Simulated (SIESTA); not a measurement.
One base run on TiO2 (Pbca, 24 atoms in the cell) and variants with one or a few settings moved

```yaml
crystal:
  lattice:
    - [5.09763, 0.00000, 0.00000]
    - [0.00000, 9.10226, 0.00000]
    - [0.00000, 0.00000, 5.40453]
  atoms:
    - { symbol: Ti, position: [0.13791, 0.37103, 0.40258] }
    - { symbol: Ti, position: [0.86209, 0.62897, 0.59742] }
    - { symbol: Ti, position: [0.36209, 0.62897, 0.90258] }
    - { symbol: Ti, position: [0.63791, 0.37103, 0.09742] }
    - { symbol: Ti, position: [0.63791, 0.12897, 0.59742] }
    - { symbol: Ti, position: [0.36209, 0.87103, 0.40258] }
    - { symbol: Ti, position: [0.86209, 0.87103, 0.09742] }
    - { symbol: Ti, position: [0.13791, 0.12897, 0.90258] }
    - { symbol: O, position: [0.46471, 0.26971, 0.38999] }
    - { symbol: O, position: [0.53529, 0.73029, 0.61001] }
    - { symbol: O, position: [0.03529, 0.73029, 0.88999] }
    - { symbol: O, position: [0.96471, 0.26971, 0.11001] }
    - { symbol: O, position: [0.96471, 0.23029, 0.61001] }
    - { symbol: O, position: [0.03529, 0.76971, 0.38999] }
    - { symbol: O, position: [0.53529, 0.76971, 0.11001] }
    - { symbol: O, position: [0.46471, 0.23029, 0.88999] }
    - { symbol: O, position: [0.81663, 0.01048, 0.85119] }
    - { symbol: O, position: [0.18337, 0.98952, 0.14881] }
    - { symbol: O, position: [0.68337, 0.98952, 0.35119] }
    - { symbol: O, position: [0.31663, 0.01048, 0.64881] }
    - { symbol: O, position: [0.31663, 0.48952, 0.14881] }
    - { symbol: O, position: [0.68337, 0.51048, 0.85119] }
    - { symbol: O, position: [0.18337, 0.51048, 0.64881] }
    - { symbol: O, position: [0.81663, 0.48952, 0.35119] }
```

Base run A: GGA PBE, numerical atomic orbitals DZP, PseudoDojo PBE standard norm-conserving potentials (rewritten from UPF to PSML) (SIESTA), self-consistent single point.

Its settings: XC.functional = GGA; XC.authors = PBE; potentials = PseudoDojo PBE standard; PAO.BasisSize = DZP; PAO.EnergyShift = 0.005 Ry; MeshCutoff = 350 Ry; kgrid.MonkhorstPack = 5 3 5; OccupationFunction = MP; OccupationMPOrder = 0; ElectronicTemperature = 580.23 K; MaxSCFIterations = 150; SCF.Mixer.Method = Pulay; SCF.Mixer.Weight = 0.2; SCF.Mixer.History = 8; SCF.DM.Tolerance = 1.0E-04.

The starting cell comes from a database of computed structures (which also holds hypothetical and non-ambient phases and stackings), without a prior relaxation at this level. Its lattice was rescaled by a random factor within 2.5 % of one. Values carry the incompleteness of an atom-centred basis. In the base run, with a pressure of about 13 GPa the cell is away from its equilibrium volume at this level.

ΔF is the free energy per atom less that of run A. A dash stands where there is no value to compare (another energy zero or no entropy term, no result, no spin, no clean gap, or a mesh too coarse for one). Absolute energies have different zeros for different potentials, functionals, Hubbard and dispersion terms and are not compared across them. The shifted mesh of run G leaves out Γ, which the mesh of run A holds, so its larger gap comes from the sampling and not from a change in the bands.

| run | change | ΔF (meV/atom) | pressure (GPa) | largest force (eV/Å) | gap on the mesh (eV) | k-points |
|---|---|---|---|---|---|---|
| A | base | 0.00 | 13.37 | 0.387 | 2.184 | 38 |
| B | ElectronicTemperature: 580.23 K → 5802.26 K | 0.00 | 13.37 | 0.387 | 2.184 | 38 |
| C | non-collinear run, moments along x; Spin: default → non-colinear | 0.00 | 13.37 | 0.387 | 2.184 | 75 |
| D | MeshCutoff: 350 Ry → 210 Ry | 1.69 | 13.31 | 0.389 | 2.184 | 38 |
| E | SCF.DM.Tolerance: 1.0E-04 → default; SCF.DM.Converge: default → false; SCF.H.Converge: default → false; SCF.FreeE.Converge: default → true; SCF.FreeE.Tolerance: default → 1.0E-06 eV | 0.00 | 13.37 | 0.387 | 2.184 | 38 |
| F | DFTU.ProjectorGenerationMethod: default → 2; DFTU.CutoffNorm: default → 0.9; DFTU.FirstIteration: default → true; DFTU.proj: default → [Ti 1, n=3 2, 1.00 0.00, 0.00 0.00] [GGA PBE+U] | – | 15.45 | 0.426 | 2.293 | 38 |
| G | kgrid.MonkhorstPack: 5 3 5 → 4 2 4 shifted by 0.5 0.5 0.5 | -0.02 | 13.37 | 0.387 | 2.539 | 16 |
| H | MeshCutoff: 350 Ry → 200 Ry | 1.69 | 13.31 | 0.389 | 2.184 | 38 |
| I | Diag.Algorithm: default → MRRR | 0.00 | 13.37 | 0.387 | 2.184 | 38 |
| J | PAO.SplitNorm: default → 0.3 | -11.4 | 11.81 | 0.277 | 2.170 | 38 |
| K | PAO.BasisType: default → splitgauss | 98.1 | 13.55 | 0.409 | 2.099 | 38 |

Run J against A: The free energy drops by 11.4 meV/atom, the pressure goes from 13.37 to 11.81 GPa, the largest force goes from 0.387 to 0.277 eV/Å and the gap on the mesh goes from 2.184 to 2.170 eV.

Run E against A: The free energy hardly moves (within 1 meV/atom), the pressure stays at 13.37 GPa, the largest force stays at 0.387 eV/Å and the gap on the mesh stays at 2.184 eV.
